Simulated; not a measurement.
zinc blende BeSe, (001) cell, strained to ZnS (held in plane at the lattice of ZnS): strain +5.13 and +5.13 % in plane, -4.15 % along the normal after relaxing.

```
CELL_PARAMETERS angstrom
      3.84930     0.00000     0.00000
      0.00000     3.84930     0.00000
      0.00000     0.00000     4.96308
ATOMIC_POSITIONS crystal
  Be 0.00000 0.00000 0.00000
  Se 0.50000 0.00000 0.25000
  Be 0.50000 0.50000 0.50000
  Se 0.00000 0.50000 0.75000
```

Levels used, each named beside its values: PBE (plane waves to 420 eV, PAW); PBE with spin-orbit coupling (plane waves to 420 eV, PAW); HSE06 (plane waves to 420 eV, PAW). Geometries and values that name no level are of the first. Values not marked SOC have no spin–orbit coupling; PBE gaps are too small against experiment. Its k-point mesh 8×8×6, Fermi–Dirac width 0.01 eV. HSE06 ran on meshes of its own (5×5×4); its edges and gaps are taken over the mesh and over extra points off it, mostly where PBE has its edges.

All levels ran on one geometry.

| level | mesh | gap (eV) | valence edge over the mean potential (eV) | conduction edge (eV) |
|---|---|---|---|---|
| PBE | 8×8×6 | 2.20 | 1.63 | 3.83 |
| HSE06 | 5×5×4 | ? | ? | ? |
| PBE+SOC | 8×8×6 | 2.13 | 1.70 | 3.83 |

Q: Fill in the missing entries.

A: 
- HSE06, gap (eV): 3.01
- HSE06, valence edge over the mean potential (eV): 1.07
- HSE06, conduction edge (eV): 4.08
